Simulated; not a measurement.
# Rutile ZnF2: Voigt–Reuss–Hill shear modulus by level of theory

No measured value is used here.

```tsv
level (code)	value (GPa)	cell (Å³/atom)
LDA	36.3	11.03
PBE	33.5	12.20
PBEsol	35.7	11.60
r²SCAN	___	11.53
```

Problem. Complete the blanks.

Solution. 
- r²SCAN, value (GPa): 37.7

Each level is taken at its own relaxed cell. Cutoffs differ between the levels. The program's density-functional and Hartree–Fock values are scalar-relativistic unless marked +SOC, with PAW data made under PBE.
